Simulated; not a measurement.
Most stable of the computed structures of the (001) surface of zinc-blende GaP against the chemical potentials. Δμ(H) counts from half an H2 molecule at 0 K; Δμ(Ga) runs from -0.86 eV (P-rich) to 0 (Ga-rich), a span set by the bulk's formation energy. Candidates: c(4x4): three mixed Ga-P ad-dimers on a full P plane; (2x2) P dimers with two H each; c(4x4): three P ad-dimers on a full P plane; (2x4) single P dimer on a full Ga plane; (2x4) single Ga dimer on a full Ga plane; (2x4) mixed Ga-P dimer on a full Ga plane; α(2x4): two P dimers and two Ga-Ga bonds. Reservoirs: Ga: alpha gallium, P: black phosphorus. These are constructed structures in small cells; real faces may alloy, dewet or reconstruct in larger ones, and not all known structures of the face are among them: the (2x2) P dimers with one H each, known from P-rich growth in hydrogen, are missing on the top face, so the table ranks only the listed candidates and isn't the full phase diagram in hydrogen. Slabs of about 14 Å, Fermi-Dirac smearing of 0.025 eV. Bottom of the slabs: anion dimers, one H a dimer. Relaxed from the named starts with such symmetry as they have, on meshes of like density; energies extrapolated to zero smearing; spin only where a row says so; no spin-orbit coupling, no U. Brackets mark spin-polarised runs, whose order is one that fits the cell.

All values below come from PBE (plane waves to 420 eV, PAW).

```tsv
Δμ(H) (eV)	Δμ(Ga) = -0.86 eV	Δμ(Ga) = -0.65 eV	Δμ(Ga) = -0.43 eV	Δμ(Ga) = -0.22 eV	Δμ(Ga) = 0.00 eV
-2.0	c(4x4): three P ad-dimers on a full P plane	c(4x4): three mixed Ga-P ad-dimers on a full P plane	c(4x4): three mixed Ga-P ad-dimers on a full P plane	(2x4) mixed Ga-P dimer on a full Ga plane	(2x4) mixed Ga-P dimer on a full Ga plane
-1.5	c(4x4): three P ad-dimers on a full P plane	c(4x4): three mixed Ga-P ad-dimers on a full P plane	c(4x4): three mixed Ga-P ad-dimers on a full P plane	(2x4) mixed Ga-P dimer on a full Ga plane	(2x4) mixed Ga-P dimer on a full Ga plane
-1.0	c(4x4): three P ad-dimers on a full P plane	c(4x4): three mixed Ga-P ad-dimers on a full P plane	(withheld)	(2x4) mixed Ga-P dimer on a full Ga plane	(2x4) mixed Ga-P dimer on a full Ga plane
-0.5	(withheld)	c(4x4): three mixed Ga-P ad-dimers on a full P plane	c(4x4): three mixed Ga-P ad-dimers on a full P plane	(2x4) mixed Ga-P dimer on a full Ga plane	(2x4) mixed Ga-P dimer on a full Ga plane
0.0	(2x2) P dimers with two H each	(2x2) P dimers with two H each	(2x2) P dimers with two H each	(withheld)	(2x4) mixed Ga-P dimer on a full Ga plane
```

Complete the blanks.


- -1.0, Δμ(Ga) = -0.43 eV: c(4x4): three mixed Ga-P ad-dimers on a full P plane
- -0.5, Δμ(Ga) = -0.86 eV: c(4x4): three P ad-dimers on a full P plane
- 0.0, Δμ(Ga) = -0.22 eV: (2x2) P dimers with two H each
